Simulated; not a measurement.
A periodic model of amorphous Si34O68 on fcc Al (001): Atoms 1 to 64 are the crystal's; the lateral cell is the crystal's, and c was relaxed. No test for moments was run.

```
CELL_PARAMETERS angstrom
     11.43239     0.00000     0.00000
      0.00000    11.43239     0.00000
      0.00000     0.00000    20.14056
ATOMIC_POSITIONS crystal
  Al 0.02591 0.18553 0.97090
  Al 0.18072 0.38457 0.92302
  Al 0.23057 0.83086 0.76635
  Al 0.13609 0.04804 0.06137
  Al 0.31169 0.17364 0.00972
  Al 0.43967 0.28643 0.90915
  Al 0.35621 0.55469 0.88583
  Al 0.30572 0.79133 0.92818
  Al 0.62267 0.24779 0.03932
  Al 0.63147 0.43687 0.92792
  Al 0.55542 0.64858 0.96145
  Al 0.52094 0.90039 0.01114
  Al 0.72883 0.00564 0.05342
  Al 0.92424 0.44841 0.92523
  Al 0.07486 0.62756 0.90521
  Al 0.69547 0.89096 0.91857
  Al 0.93974 0.89650 0.06575
  Al 0.90163 0.14960 0.07503
  Al 0.96541 0.66023 0.04420
  Al 0.15165 0.81015 0.02478
  Al 0.22611 0.08715 0.18463
  Al 0.26064 0.30950 0.12547
  Al 0.37975 0.52926 0.12034
  Al 0.36535 0.77655 0.09378
  Al 0.45052 0.13578 0.12231
  Al 0.54064 0.35124 0.16081
  Al 0.46811 0.52042 0.24952
  Al 0.55273 0.69129 0.16024
  Al 0.70402 0.13756 0.16592
  Al 0.79843 0.36376 0.10368
  Al 0.61108 0.51754 0.06825
  Al 0.77542 0.73716 0.11113
  Al 0.97935 0.03381 0.18208
  Al 0.02421 0.29578 0.15752
  Al 0.16030 0.62485 0.12197
  Al 0.16436 0.86379 0.15397
  Al 0.09090 0.15550 0.28201
  Al 0.23281 0.44826 0.23206
  Al 0.28403 0.68675 0.23081
  Al 0.37432 0.90764 0.20981
  Al 0.37760 0.24555 0.24468
  Al 0.70925 0.52299 0.19238
  Al 0.63692 0.69667 0.28680
  Al 0.57554 0.92717 0.14340
  Al 0.82988 0.31737 0.23939
  Al 0.94050 0.53690 0.15714
  Al 0.95795 0.78895 0.19478
  Al 0.76312 0.90560 0.22022
  Al 0.85950 0.07492 0.29563
  Al 0.03835 0.37856 0.29655
  Al 0.05876 0.61449 0.26440
  Al 0.00035 0.95052 0.37791
  Al 0.26406 0.00082 0.32026
  Al 0.21506 0.18284 0.40285
  Al 0.33764 0.43139 0.35731
  Al 0.20132 0.74768 0.35627
  Al 0.39119 0.01319 0.45786
  Al 0.47209 0.20978 0.37110
  Al 0.58783 0.47927 0.36777
  Al 0.45637 0.83730 0.32686
  Al 0.64560 0.01377 0.42518
  Al 0.83954 0.31063 0.39268
  Al 0.80613 0.52481 0.30950
  Al 0.76156 0.86480 0.35072
  Si 0.21592 0.20169 0.73096
  Si 0.10443 0.35856 0.44479
  Si 0.85008 0.19724 0.75854
  Si 0.94593 0.06208 0.64737
  Si 0.07480 0.62366 0.69506
  Si 0.62406 0.62762 0.80686
  Si 0.48264 0.64731 0.57237
  Si 0.39932 0.02140 0.88806
  Si 0.23178 0.89724 0.56893
  Si 0.91344 0.55968 0.54383
  Si 0.61598 0.29373 0.60836
  Si 0.41463 0.27240 0.77852
  Si 0.17430 0.03730 0.79783
  Si 0.62540 0.07635 0.55866
  Si 0.95167 0.87835 0.87198
  Si 0.09599 0.64942 0.57928
  Si 0.16749 0.46750 0.54098
  Si 0.72516 0.55641 0.58949
  Si 0.93784 0.82905 0.72136
  Si 0.82679 0.65922 0.71631
  Si 0.13090 0.14373 0.62992
  Si 0.96253 0.67951 0.40499
  Si 0.01820 0.30690 0.72102
  Si 0.41019 0.64110 0.43142
  Si 0.00918 0.07520 0.86617
  Si 0.59839 0.89463 0.81043
  Si 0.87511 0.09773 0.49444
  Si 0.57632 0.01982 0.67891
  Si 0.41513 0.46180 0.59903
  Si 0.43073 0.47182 0.75450
  Si 0.09044 0.44072 0.79316
  Si 0.04963 0.34572 0.60523
  Si 0.59147 0.21839 0.71834
  Si 0.35993 0.84659 0.65861
  O  0.58200 0.29304 0.95722
  O  0.74046 0.43369 0.37942
  O  0.07649 0.76363 0.72730
  O  0.10974 0.21970 0.46503
  O  0.48537 0.33832 0.58504
  O  0.40088 0.96772 0.37157
  O  0.36149 0.16263 0.43449
  O  0.26863 0.77708 0.84484
  O  0.46414 0.44371 0.90490
  O  0.20842 0.54222 0.92203
  O  0.69700 0.41474 0.59838
  O  0.72985 0.62445 0.66138
  O  0.98962 0.37874 0.39140
  O  0.21670 0.34387 0.38778
  O  0.40730 0.66986 0.93731
  O  0.29707 0.30370 0.95692
  O  0.15056 0.54743 0.74815
  O  0.94754 0.91785 0.65841
  O  0.30571 0.43803 0.54907
  O  0.64206 0.93330 0.73435
  O  0.94006 0.57119 0.70657
  O  0.78131 0.41293 0.91892
  O  0.93620 0.60481 0.33567
  O  0.29030 0.92722 0.49719
  O  0.48022 0.36570 0.38420
  O  0.89938 0.60849 0.46555
  O  0.62243 0.63379 0.55263
  O  0.73701 0.03826 0.50152
  O  0.03489 0.76328 0.87636
  O  0.48386 0.98563 0.82583
  O  0.90094 0.10076 0.57343
  O  0.83870 0.10284 0.69674
  O  0.94157 0.41455 0.55601
  O  0.54268 0.59996 0.41512
  O  0.90525 0.88532 0.79244
  O  0.90746 0.81268 0.38919
  O  0.38198 0.47997 0.67716
  O  0.56878 0.52320 0.76102
  O  0.84229 0.86029 0.92260
  O  0.64217 0.99980 0.97781
  O  0.31407 0.54157 0.41648
  O  0.40835 0.91228 0.94281
  O  0.45305 0.74196 0.63139
  O  0.35867 0.56206 0.80077
  O  0.40968 0.69372 0.50676
  O  0.82135 0.22641 0.31772
  O  0.26645 0.04043 0.86458
  O  0.15011 0.90023 0.35541
  O  0.00691 0.50884 0.85191
  O  0.61131 0.78889 0.96927
  O  0.84547 0.22308 0.46206
  O  0.16839 0.02387 0.58763
  O  0.71322 0.24282 0.76550
  O  0.62704 0.58974 0.88691
  O  0.76325 0.64187 0.78821
  O  0.96184 0.01266 0.45474
  O  0.60241 0.13997 0.38516
  O  0.35860 0.74817 0.38214
  O  0.97213 0.57845 0.96797
  O  0.55722 0.75418 0.80032
  O  0.44276 0.96842 0.66668
  O  0.42386 0.13210 0.93863
  O  0.89021 0.13785 0.82877
  O  0.03715 0.34255 0.95080
  O  0.10162 0.68968 0.41473
  O  0.53169 0.01781 0.49825
  O  0.13523 0.78580 0.56062
  O  0.18700 0.36826 0.83671
```

Computed with PBE, scalar-relativistic without spin-orbit coupling (plane waves to 420 eV, PAW).

The film was packed at random, melted and quenched on the CHGNet potential while the crystal's atoms were held, annealed with the faces free, and all was then relaxed with DFT. O atoms were pushed apart under 1.9 Å during the dynamics, to hinder bonds among them. The hot cell started wider than the set density and was brought back towards it in steps. It is the lowest in DFT energy of 8 quenches. It is a model cell: composition and starting density were chosen by hand. No dispersion term was used.

Cut-offs for bonds: Al-Al 2.66 Å, Al-Si 2.55 Å, Al-O 2.18 Å, Si-Si 2.60 Å, Si-O 1.96 Å, O-O 1.58 Å. Two cations that share two anions don't count as bonded, nor two that share one unless they lie closer than Al-Al 2.59 Å, Al-Si 2.48 Å, Si-Si 2.38 Å.

Task: Which bonds join crystal and film, and how many per nm² of interface (two interfaces a cell)?

Result: Al-O: 84 (32.1 per nm²), Al-Si: 3 (1.1 per nm²).

Task: Give the coordination and bond lengths of the film's atoms.

Result: 
```json
{
 "Mean coordination of Si by anions": "2.32 (3 with 0, 7 with 1, 5 with 2, 14 with 3, 5 with 4); 53 close contacts or bonds to cations besides",
 "Mean coordination of O": "2.40 (41 with 2, 27 with 3)",
 "Mean Si-O bond": "1.662 Å (spread 0.039 Å, 79 counted)",
 "Mean Si-Si bond": "2.399 Å (spread 0.083 Å, 25 counted)",
 "Bond angle at Si": "mean 109.1°, spread 11.7°",
 "Bond angle at O": "mean 123.6°, spread 17.0°"
}
```

Task: How many Si atoms have 0, 1, 2, 3 and 4 or more oxygen neighbours?

Result: 0: 3, 1: 7, 2: 5, 3: 14, 4: 5.
